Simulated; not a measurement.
This concerns the formation energy of a CaC16 slab, two AA-stacked graphene sheets with Ca between them, from graphite and Ca metal, per area and shared equally between its two faces. It includes the binding of Ca as well as the cost of parting graphite's layers, so it isn't a pure surface energy and can be negative. Reaction: 16 C (graphite) + Ca (fcc) → cell A.

Cell A: a slab of composition CaC16 built on C (graphite, P6₃/mmc) (0001), with 8 atoms on that crystal's sites, 17 atoms, hexagonal cell of 4.93 Å (21.0 Å²), symmetry P6/mmm within 0.02 Å, 4.5 Å thick under 15 Å of vacuum, in-plane vectors held at the crystal's; planes from bottom to top: C8 | Ca | C8; foreign atoms: Ca bound to 12 C at 2.65 Å; spin state with PBE: run without spin, k-point mesh 7×7×1.
```xyz
17
Lattice="4.9300 0.0000 0.0000 -2.4650 4.2695 0.0000 0.0000 0.0000 19.3405" Properties=species:S:1:pos:R:3 pbc="T T T"
C      0.0000     1.4259     7.4398
C      1.2349     0.7130     7.4398
C     -1.2301     3.5565     7.4398
C      0.0000     2.8463     7.4777
C      2.4650     1.4232     7.4777
C      3.6951     0.7130     7.4398
C      1.2301     3.5565     7.4398
C      2.4650     2.8436     7.4398
Ca     0.0000     0.0000     9.6702
C      0.0000     1.4259    11.9007
C      1.2349     0.7130    11.9007
C     -1.2301     3.5565    11.9007
C      0.0000     2.8463    11.8628
C      2.4650     1.4232    11.8628
C      3.6951     0.7130    11.9007
C      1.2301     3.5565    11.9007
C      2.4650     2.8436    11.9007
```

Reference: C (graphite, P6₃/mmc), 16 atoms in the cell, the relaxed perfect crystal repeated, atoms not moved again, k-point mesh 7×7×4 on the run's own vectors.

Reference: Ca (fcc, Fm-3m), 1 atom in the cell, k-point mesh 18×18×18 on the run's own vectors. Conventional cell: a = 5.437 Å, b = 5.437 Å, c = 5.437 Å, α = 90.00°, β = 90.00°, γ = 90.00°.

All numbers come from an electronic-structure code, plane waves with PAW, the program's default PAW set, cutoff 420 eV, 500 eV for r2SCAN. The structures are at rest with PBE+D3(BJ), within the held lattices; other levels are single points on them. Neutral cells; Fermi-Dirac smearing of at most 0.10 eV in the solids, energies taken to zero width. The lattices are those relaxed with PBE+D3(BJ) or held as stated, so at other levels the solids can be strained, which adds to the spread. A dispersion term (D3(BJ), or D4 for r2SCAN) was computed beside these levels and is taken off wherever the name lacks it. Static lattices, no vibrational contributions. No structure search was made; lower ones may exist. No correction for cell size. Cell A has symmetry P6/mmm within 0.02 Å and got no random move, so less symmetric positions, which may lie lower, weren't tried.

**Question.** Predict the value from PBE.

**Answer.** -0.05 J/m², for 16 C (graphite) + Ca (fcc) → cell A.

**Question.** What do the other levels give, and how wide is the spread?

**Answer.** 
| Functional | value (J/m²) | less PBE |
|---|---|---|
| PBE+D3(BJ) | 0.28 | 0.33 |
| r2SCAN | -0.03 | 0.02 |
| r2SCAN+D4 | 0.15 | 0.20 |

The levels shown span 0.33 J/m², from PBE (-0.05) to PBE+D3(BJ) (0.28).
